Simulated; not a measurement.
The reference is AlAs in the zinc blende structure (space group F-43m, No. 216; a = 5.6743 Å). Axes: x, y, z lie along the cube axes.

It is then changed as follows: tensor shear ε_yz = +2.10 % (engineering shear γ = 0.0420), atoms relaxed at fixed cell.

Levels (PAW, earlier PAW set): PBEsol (420 eV, spin-orbit coupling left out); PBEsol+SOC (420 eV, spin-orbit coupling included).

The geometry is relaxed with PBEsol.

| Item | Value |
|---|---|
| PBEsol smallest direct gap | 1.67 eV |
| PBEsol valence-band top at Γ | 0.00, -0.20, -0.35 eV |
| PBEsol lowest conduction level above the VBM at special points | X 1.07 eV; T 1.15 eV; Γ 1.67 eV; R 1.69 eV |

With PBEsol+SOC at the same geometry, the smallest direct gap decreases by 0.05 eV to 1.62 eV; the valence-band top at Γ (three highest Kramers pairs, from the VBM) changes from 0.00, -0.20, -0.35 eV to 0.00, -0.21, -0.49 eV; the lowest conduction level above the VBM at special points becomes X 1.02 eV; T 1.10 eV; Γ 1.62 eV; R 1.64 eV (PBEsol: X 1.07 eV; T 1.15 eV; Γ 1.67 eV; R 1.69 eV).

Single points use the geometry relaxed with PBEsol. The spin-orbit shifts are approximate. The cells carry an imposed strain or load. No phonon test of stability was made. Labels are those of the standard path for the cell's own space group.
